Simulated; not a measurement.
The parent structure is a 12-atom supercell of ZrB$_{2}$ (space group P6/mmm, No. 191; a = 3.168 Å, c = 3.550 Å) at its relaxed geometry.

All numbers come from r2SCAN, without spin-orbit coupling.

One neutral defect a cell, atoms relaxed at fixed cell.

One change was made to it. Results:

The largest displacement of a host atom from its site in the perfect cell is 0.02 Å; the pressure goes from zero to -8.9 GPa.

Problem. What was done to the base?
(A) Al on a Zr site (arrangement B)
(B) Hg on a B site (arrangement B)
(C) Sr on a Zr site

Solution. A, Al on a Zr site (arrangement B). For comparison, the pressure in the other runs: Hg on a B site (arrangement B) gives 40.2 GPa; Sr on a Zr site gives 19.0 GPa.

The cell is small, so the values are those of an ordered compound at a high defect concentration; dilute-limit values will differ. The final runs are not spin-polarised.
